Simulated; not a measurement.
Consider the reaction energy. Reaction: K(BN)8 (Cm) + K (bcc) → 2 K(BN)4 (Amm2). Negative: the products are lower in energy.

K(BN)4 (Amm2), 18 atoms in the cell; this is a structure built by hand that this text hasn't matched to a measured one, k-point mesh 8×8×4 on the run's own vectors.
```
CELL_PARAMETERS angstrom
      0.00000     2.50637     4.34111
      0.00000     2.50637    -4.34111
    -14.59288     0.00000     0.00000
ATOMIC_POSITIONS crystal
  B  0.00454 0.99546 0.00000
  N  0.67107 0.82917 0.00000
  N  0.00220 0.99780 0.50000
  B  0.66888 0.83058 0.50000
  B  0.50423 0.49577 0.00000
  N  0.17083 0.32893 0.00000
  N  0.50229 0.49771 0.50000
  B  0.16942 0.33112 0.50000
  B  0.50375 0.99516 0.00000
  N  0.17101 0.82899 0.00000
  N  0.50251 0.99787 0.50000
  B  0.16887 0.83113 0.50000
  B  0.00484 0.49625 0.00000
  N  0.67113 0.32887 0.00000
  N  0.00213 0.49749 0.50000
  B  0.66863 0.33137 0.50000
  K  0.79960 0.20040 0.24991
  K  0.79960 0.20040 0.75009
```

K(BN)8 (Cm), 17 atoms in the cell; this is a structure built by hand that this text hasn't matched to a measured one; metallic (partly filled levels) with PBE, k-point mesh 8×8×4 on the run's own vectors.
```yaml
crystal:
  lattice:
    - [4.34098, -2.50631, -0.00727]
    - [-4.34098, -2.50631, 0.00727]
    - [0.01418, 0.00000, -10.65032]
  atoms:
    - { symbol: B, position: [0.99907, 0.00093, 0.96044] }
    - { symbol: N, position: [0.66565, 0.83452, 0.96125] }
    - { symbol: N, position: [0.00010, 0.99990, 0.64519] }
    - { symbol: B, position: [0.66669, 0.83289, 0.64598] }
    - { symbol: B, position: [0.49892, 0.50108, 0.96177] }
    - { symbol: N, position: [0.16548, 0.33435, 0.96125] }
    - { symbol: N, position: [0.50015, 0.49985, 0.64688] }
    - { symbol: B, position: [0.16711, 0.33331, 0.64598] }
    - { symbol: B, position: [0.49864, 0.00094, 0.96045] }
    - { symbol: N, position: [0.16560, 0.83440, 0.95953] }
    - { symbol: N, position: [0.50027, 0.99990, 0.64516] }
    - { symbol: B, position: [0.16683, 0.83317, 0.64462] }
    - { symbol: B, position: [0.99906, 0.50136, 0.96045] }
    - { symbol: N, position: [0.66564, 0.33436, 0.96121] }
    - { symbol: N, position: [0.00010, 0.49973, 0.64516] }
    - { symbol: B, position: [0.66668, 0.33332, 0.64599] }
    - { symbol: K, position: [0.83344, 0.16656, 0.30295] }
```

K (bcc, Im-3m), 1 atom in the cell, k-point mesh 16×16×16 on the run's own vectors. Conventional cell: a = 5.1737 Å, b = 5.1737 Å, c = 5.1737 Å, α = 90.00°, β = 90.00°, γ = 90.00°.

Plane-wave PAW calculations with the program, its default PAW set, cutoff 420 eV, 500 eV for r2SCAN. The structures are at rest with PBE+D3(BJ); other levels are single points on them. Neutral cells; Fermi-Dirac smearing of at most 0.10 eV in the solids, energies taken to zero width. The lattices are those relaxed with PBE+D3(BJ), so at other levels the solids can be strained, which adds to the spread. Larger cells are relaxed on a coarser mesh till forces fall under 0.03 eV/Å, which some starts already meet. A dispersion term (D3(BJ), or D4 for r2SCAN) was computed beside these levels and is taken off wherever the name lacks it. Static lattices, no vibrational contributions. No structure search was made; lower ones may exist.

**Question.** Predict the value from PBE.

**Answer.** 0.19 eV, for K(BN)8 (Cm) + K (bcc) → 2 K(BN)4 (Amm2).

**Question.** How does the value move with the functional?

**Answer.** 
| Functional | value (eV) | less PBE |
|---|---|---|
| r2SCAN | 0.32 | 0.13 |
| r2SCAN+D4 | 0.48 | 0.29 |

The levels shown span 0.29 eV, from PBE (0.19) to r2SCAN+D4 (0.48).
